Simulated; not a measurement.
Starting geometry of a relaxation of a model of amorphous Hf14O35Si4, as a machine-learned potential (CHGNet) left it. It is a model cell: composition and starting density were chosen by hand, and all elements were melted together. Formal charges leave 2 electrons over.

```
CELL_PARAMETERS angstrom
      8.91219     0.00000     0.00000
      0.00000     8.91219     0.00000
      0.00000     0.00000     8.91219
ATOMIC_POSITIONS crystal
  Hf 0.62730 0.00902 0.10523
  Hf 0.20843 0.88048 0.01288
  Hf 0.15355 0.00322 0.61280
  Hf 0.07816 0.60472 0.57600
  Hf 0.73130 0.66309 0.50058
  Hf 0.48671 0.60281 0.22850
  Hf 0.35780 0.25793 0.09428
  Hf 0.62410 0.27664 0.37365
  Hf 0.48297 0.14696 0.74991
  Hf 0.08694 0.55347 0.21096
  Hf 0.80836 0.53685 0.85483
  Hf 0.43287 0.56060 0.83826
  Hf 0.84059 0.92737 0.76117
  Hf 0.12210 0.33473 0.82677
  O  0.02360 0.79141 0.13920
  O  0.20079 0.43482 0.02302
  O  0.50980 0.74427 0.42568
  O  0.11149 0.42900 0.42392
  O  0.95871 0.44586 0.71109
  O  0.79300 0.77002 0.93181
  O  0.64933 0.03306 0.86453
  O  0.88461 0.70351 0.67874
  O  0.90792 0.30514 0.93590
  O  0.88275 0.55954 0.08511
  O  0.43843 0.32283 0.89200
  O  0.12118 0.12632 0.42406
  O  0.34970 0.75209 0.90017
  O  0.07758 0.89393 0.83480
  O  0.39504 0.02458 0.05554
  O  0.27513 0.68144 0.19730
  O  0.00634 0.31043 0.20924
  O  0.62776 0.57200 0.71297
  O  0.65042 0.50192 0.36528
  O  0.70597 0.79542 0.20786
  O  0.95297 0.09248 0.67879
  O  0.85130 0.06027 0.11050
  O  0.56834 0.55889 0.02457
  O  0.25106 0.17232 0.73919
  O  0.16814 0.79657 0.53883
  O  0.83801 0.25865 0.43018
  O  0.69347 0.89119 0.57576
  O  0.92913 0.63786 0.39081
  O  0.13610 0.13732 0.02392
  O  0.56287 0.03584 0.34569
  O  0.40783 0.97722 0.60345
  O  0.24407 0.50238 0.71615
  O  0.58995 0.22670 0.14257
  O  0.54940 0.25973 0.58142
  O  0.39932 0.39346 0.26964
  Si 0.01529 0.26927 0.39274
  Si 0.53173 0.91777 0.48231
  Si 0.84921 0.74324 0.10562
  Si 0.96368 0.19441 0.07087
```

Level of theory: PBE, scalar-relativistic without spin-orbit coupling (plane waves to 420 eV, PAW). Sampling: the zone centre alone; Fermi-Dirac width 0.02 eV; no spin polarisation. The cell is held.

Bonds are counted up to Hf-Hf 3.34 Å, Hf-O 2.58 Å, Hf-Si 2.89 Å, O-O 1.58 Å, O-Si 2.12 Å, Si-Si 2.60 Å. Two cations that share two anions don't count as bonded, nor two that share one unless they lie closer than Hf-Hf 3.25 Å, Hf-Si 2.81 Å, Si-Si 2.38 Å.

Question: What does the relaxation do?

Answer: The energy falls by 22 meV/atom in 26 steps, and the largest force component goes from 0.82 to 0.017 eV/Å. The run converged. Stress components of up to 2.1 GPa stay. Mean coordination at one set of cut-offs (metal atoms count anions alone where O, N, F or Cl are present): Hf 5.86 to 5.86, O 2.80 to 2.80, Si 4.00 to 4.00. A later run seeded with moments lost them.

Question: Which 12 atoms move most, and how (Å, apart from the cell's own change and a common shift)?

Answer: 
| atom | dx | dy | dz |
|---|---|---|---|
| O36 | 0.03 | -0.20 | -0.79 |
| O31 | -0.59 | -0.48 | 0.05 |
| O35 | -0.21 | -0.41 | -0.47 |
| O16 | -0.07 | -0.31 | 0.45 |
| Hf14 | 0.36 | 0.31 | 0.10 |
| O43 | 0.10 | -0.23 | 0.33 |
| Hf11 | 0.41 | -0.09 | 0.00 |
| O40 | 0.04 | 0.22 | 0.34 |
| O27 | 0.14 | 0.28 | -0.23 |
| O19 | 0.31 | -0.09 | -0.13 |
| O23 | 0.33 | -0.02 | -0.09 |
| O37 | -0.31 | 0.06 | 0.12 |
